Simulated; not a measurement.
For CdO (model structure, started from the litharge type, P4/nmm, No. 129, 4 atoms in the cell), PBE (PAW) gives:

- lattice parameter a: 4.351 Å
- c axis length: 3.682 Å

Problem. What does PBE-D3(BJ) (plane waves, PAW) give for the same quantities?

Solution. 
- lattice constant a: 4.191 Å (falls by 3.7 %)
- lattice parameter c: 3.167 Å (falls by 14 %)

Changes are worked out from the printed values.

Unless a cell is named, each level is at its own relaxed cell (PBE 17.43, PBE-D3(BJ) 13.91 Å³/atom).

The program's density-functional and Hartree–Fock values are scalar-relativistic unless marked +SOC, with PAW data made under PBE.

A model structure was made by putting elements into a prototype or built by hand; it is no filed structure, need not be a known phase, and can be a saddle point held by its symmetry.
